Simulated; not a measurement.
This concerns the energy of configuration A over configuration B. The value is E(A) − E(B).

Cell A: a sheet of composition Al16IrO24 laid out as a (0001) plane of Al2O3 (corundum, R-3c), 41 atoms, hexagonal cell of 9.62 Å (80.1 Å²), symmetry Cm within 0.02 Å, 4.5 Å thick under 17 Å of vacuum, in-plane vectors held at the crystal's; planes from bottom to top: Al4O12 | Al8 | Al4O12 | Ir, its two faces unlike (dipole correction applied); added, foreign or displaced atoms, above the top plane and within the planes: three times Al bound to 3 O at 1.71 Å; Al bound to 6 O at 1.85–2.03 Å; Al bound to 6 O at 1.89–1.91 Å; Ir bound to 1 O at 1.94 Å and 1 Al at 2.36 Å; a model cell; spin state with PBE: net moment 1.0 μB a cell, k-point mesh 3×3×1.
```yaml
crystal:
  lattice:
    - [9.61603, 0.00000, 0.00000]
    - [-4.80801, 8.32773, 0.00000]
    - [0.00000, 0.00000, 21.47064]
  atoms:
    - { symbol: Al, position: [0.33504, 0.16802, 0.39760] }
    - { symbol: Al, position: [0.16861, 0.33558, 0.46263] }
    - { symbol: Al, position: [0.33369, 0.16732, 0.52824] }
    - { symbol: Al, position: [0.00553, 0.00560, 0.46052] }
    - { symbol: O, position: [0.33132, 0.99139, 0.41263] }
    - { symbol: O, position: [0.00943, 0.34130, 0.41262] }
    - { symbol: O, position: [0.15999, 0.16935, 0.41101] }
    - { symbol: O, position: [0.33410, 0.34254, 0.51333] }
    - { symbol: O, position: [0.15785, 0.49109, 0.51369] }
    - { symbol: O, position: [0.00833, 0.16579, 0.51235] }
    - { symbol: Al, position: [0.33089, 0.66597, 0.39763] }
    - { symbol: Al, position: [0.16414, 0.83224, 0.46390] }
    - { symbol: Al, position: [0.33237, 0.66664, 0.52828] }
    - { symbol: Al, position: [0.99898, 0.49837, 0.46292] }
    - { symbol: O, position: [0.33457, 0.49294, 0.41247] }
    - { symbol: O, position: [0.00591, 0.84230, 0.41474] }
    - { symbol: O, position: [0.15676, 0.66659, 0.41266] }
    - { symbol: O, position: [0.33207, 0.84155, 0.51345] }
    - { symbol: O, position: [0.15819, 0.99349, 0.51286] }
    - { symbol: O, position: [0.00326, 0.66356, 0.51147] }
    - { symbol: Al, position: [0.83308, 0.16704, 0.39899] }
    - { symbol: Al, position: [0.66711, 0.33244, 0.46290] }
    - { symbol: Al, position: [0.83293, 0.16408, 0.52939] }
    - { symbol: Al, position: [0.49745, 0.00000, 0.46256] }
    - { symbol: O, position: [0.83309, 0.99105, 0.41337] }
    - { symbol: O, position: [0.50929, 0.34281, 0.41249] }
    - { symbol: O, position: [0.65666, 0.16486, 0.41258] }
    - { symbol: O, position: [0.83293, 0.33902, 0.51437] }
    - { symbol: O, position: [0.66310, 0.49385, 0.51113] }
    - { symbol: O, position: [0.50829, 0.16649, 0.51363] }
    - { symbol: Al, position: [0.83289, 0.66140, 0.40709] }
    - { symbol: Al, position: [0.66047, 0.83301, 0.46038] }
    - { symbol: Al, position: [0.83307, 0.65283, 0.54424] }
    - { symbol: Al, position: [0.50183, 0.50108, 0.46354] }
    - { symbol: O, position: [0.83312, 0.48451, 0.41145] }
    - { symbol: O, position: [0.50590, 0.84249, 0.41093] }
    - { symbol: O, position: [0.65988, 0.66946, 0.41436] }
    - { symbol: O, position: [0.83278, 0.83903, 0.51672] }
    - { symbol: O, position: [0.65770, 0.99037, 0.51227] }
    - { symbol: O, position: [0.50775, 0.66829, 0.51259] }
    - { symbol: Ir, position: [0.83270, 0.85425, 0.60694] }
```

Cell B: a sheet of composition Al16IrO24 laid out as a (0001) plane of Al2O3 (corundum, R-3c), 41 atoms, hexagonal cell of 9.62 Å (80.1 Å²), symmetry P3 within 0.02 Å, 4.0 Å thick under 16 Å of vacuum, in-plane vectors held at the crystal's; planes from bottom to top: Al4O12 | Al8 | Al4O12 | Ir, its two faces unlike (dipole correction applied); added, foreign or displaced atoms, above the top plane and within the planes: three times Al bound to 3 O at 1.70–1.72 Å; Al bound to 3 O at 1.72 Å; Al bound to 6 O at 1.83–1.99 Å; Ir bound to 3 O at 2.25 Å; a model cell; spin state with PBE: net moment 3.0 μB a cell, k-point mesh 3×3×1.
```xyz
41
Lattice="9.6160 0.0000 0.0000 -4.8080 8.3277 0.0000 0.0000 0.0000 20.4934" Properties=species:S:1:pos:R:3 pbc="T T T"
Al     2.4231     1.2917     8.6404
Al    -0.0390     2.7985     9.8498
Al     2.4341     1.5113    11.5428
Al     0.0305     0.0302    10.0095
O      3.2756    -0.1487     8.9620
O     -1.6042     2.8599     8.8497
O      0.7299     1.3944     8.8844
O      1.6133     2.9070    10.8289
O     -0.8122     4.1017    10.9723
O     -0.7134     1.4239    11.0330
Al    -0.0929     5.5834     8.6404
Al    -2.4040     6.9398    10.1275
Al     0.0918     5.4640    11.5428
Al    -2.4455     4.1752    10.0095
O      0.7804     4.1005     8.6649
O      5.7030     7.0749     8.9620
O     -1.7665     5.5653     8.9620
O     -0.7751     6.9238    11.1375
O     -3.2047     8.3584    11.1375
O     -3.2323     5.5371    11.1375
Al     7.2120     1.3880     8.5175
Al     4.8079     2.7308     9.8498
Al     7.2120     1.3880    11.3286
Al     4.8189    -0.0416    10.0095
O      3.2789     8.2871     8.8497
O      3.2707     2.7894     8.6649
O      5.5374     1.3446     8.8497
O      6.3356     2.8340    11.0330
O      3.8878     4.1076    10.8289
O      4.0659     1.4096    10.9723
Al     4.8819     5.6165     8.6404
Al     2.4431     6.9622     9.8498
Al     4.6861     5.5162    11.5428
Al     2.4040     4.1639     9.5071
O      5.6395     4.0988     8.8844
O      0.8426     6.9984     8.8844
O      3.1610     5.6016     8.6649
O      3.9583     6.9802    10.9723
O      1.5899     8.2336    11.0330
O      1.7109     5.4770    10.8289
Ir     2.4040     4.1639    12.5131
```

All numbers come from an electronic-structure code, plane waves with PAW, its PAW set soft_1, cutoff 420 eV, 500 eV for r2SCAN. The structures are at rest with PBE, within the held lattices; other levels are single points on them. HSE06 runs on coarser k-point meshes, mended by the PBE difference between the two meshes. Neutral cells; Fermi-Dirac smearing of at most 0.05 eV in the solids, energies taken to zero width. The lattices are those relaxed with PBE or held as stated, so at other levels the solids can be strained, which adds to the spread. Larger cells are relaxed from a start prepared with the learned potential CHGNet, on a coarser mesh till forces fall under 0.03 eV/Å, which some starts already meet. A dispersion term (D3(BJ), or D4 for r2SCAN) was computed beside these levels and is taken off wherever the name lacks it. Space groups of crystals are read within 0.01 Å. Nuclei at rest; no vibrational terms. No structure search was made; lower ones may exist. Spin-orbit coupling is left out. The d electrons get no Hubbard U. No search over spin orders was made beyond those shown. No correction for cell size. The state moves with the level: A is metallic or partly filled with LDA but not with PBE. Cell A has symmetry Cm within 0.02 Å and got no random move, so less symmetric positions, which may lie lower, weren't tried. Cell B has symmetry P3 within 0.02 Å and got no random move, so less symmetric positions, which may lie lower, weren't tried.

Levels: PBE, LDA, RPBE, r2SCAN, HSE06, HSE06+D3(BJ).

Question: Which lies lower at each level?

Answer: B: PBE (0.19), LDA (0.27), RPBE (0.11), r2SCAN (0.34); too close to call: HSE06 (-0.03), HSE06+D3(BJ) (-0.02) (values in eV; within 0.05 eV of zero counts as too close to call). The levels shown span 0.37 eV, from HSE06 (-0.03) to r2SCAN (0.34).
